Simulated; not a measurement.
Take Os in the hcp (Mg type) structure (space group P6_3/mmc, No. 194; a = 2.754 Å, c = 4.348 Å; relaxed with 0.1 eV smearing) as the base. Axes: x lies along a and z along c of the hexagonal cell.

Calculations: DFT with PBE, PAW potentials and a 420 eV plane-wave cutoff, without spin-orbit coupling, earlier PAW set.

Base values:

- Pressure = 0.0 GPa

The change: a pure shear with ε_xy = ε_yx = -0.0333; the atoms relax in the strained cell.

**Question.** What does the calculation give for the energy relative to the base after the change?

**Answer.** The energy increases by 50 meV/atom.

**Question.** Estimate the effect on the pressure.

**Answer.** The pressure (mean of the normal stresses, compression positive) goes from zero to 1.7 GPa.

Whether these cells are dynamically stable was not tested. All final runs are without spin polarisation.
